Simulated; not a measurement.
# Defect calculation: Sn on the B site (broken-bond start) in zinc-blende BP

All values below come from PBE, PAW (plane waves to 420 eV). A 2×2×2 supercell of 64 sites was used; the energies come from a 2×2×2 shifted sampling of its zone. Sites at the start: the B site; started 0.95 Å off site, one bond broken. Finite-size correction: monopole term and site-potential alignment. Dielectric constants: PBE linear response of the host. Host gap at this level: 1.25 eV. These values are not converged in cell size to better than tenths of an eV. The semilocal functional narrows the gap, so deep levels can fall outside it. Spin–orbit coupling is left out. Each state is the lowest found from its start. In all three charge states Sn relaxed back onto the B site, with four equal Sn–P bonds (2.33 Å at charge +1); the broken bond didn't survive.

Formation energies E_f are given with the Fermi level at the valence-band maximum. Chemical conditions: P-rich (Δμ(B) = -0.86 eV, Δμ(Sn) = -0.19 eV, bounded by SnP3 (R-3m); only phases computed here count, gases as isolated molecules at 0 K). Reference phases: B: alpha boron, Sn: beta tin.

```tsv
charge	moment (μB)	largest move off a lattice site (Å)	image correction with alignment (eV)	E_f, P-rich (eV)
+1	not spin-polarised	0.36	0.61	3.57
0*	1.0	0.38	–	–
−1*	not spin-polarised	0.40	–	–
```

* At this level the carrier isn't localised at the defect: at charge 0 electrons occupy the conduction band; at charge −1 electrons occupy the conduction band. Such a state is shallow or no state of the defect, and this cell gives it no level.

Flagged in the run at charge −1 only: a doubtful potential alignment.
